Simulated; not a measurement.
CsPbBr₃ under load (untilted perovskite cell, strained to space group P4/mmm; the room-temperature phase has tilted octahedra), PBEsol with spin-orbit coupling, rigid bands. Condition of this run: biaxial stress xx = yy = -1 GPa (compression positive) (the target of the relaxation). Band gap 0.35 eV, N_c = 7.10e17 cm⁻³ and N_v = 7.49e17 cm⁻³ at 300 K, conductivity masses along x (a = (5.99, 0.00, 0.00) Å; b = (0.00, 5.99, 0.00) Å; c = (0.00, 0.00, 5.84) Å) of 0.108 mₑ (electrons) and 0.116 mₑ (holes). Take k_BT = 0.02585 eV.

What thermal injection velocity √(2k_BT/πm) limits a ballistic channel along the direction named?

1.64e7 cm/s for electrons and 1.58e7 cm/s for holes, a ratio of √(m_h/m_e) = 1.04, for dilute carriers.

Find the intrinsic carrier density and the intrinsic Fermi level.

n_i = √(N_c N_v) exp(−E_g/2k_BT) = 7.29e17 × exp(−6.77) = 8.4e14 cm⁻³. The level lies (k_BT/2) ln(N_v/N_c) = 1 meV from mid-gap (positive towards the conduction band). Each 0.1 eV added to the gap lowers n_i by a factor of 6.9.

Rigid bands with the computed gap; masses take one relaxation time for all states. PBEsol with spin-orbit coupling puts the gap of this lead halide far too low, and the untilted cell lowers it further, so n_i is that of the computed bands and lies orders of magnitude above the real material's. The masses come out too light as well.
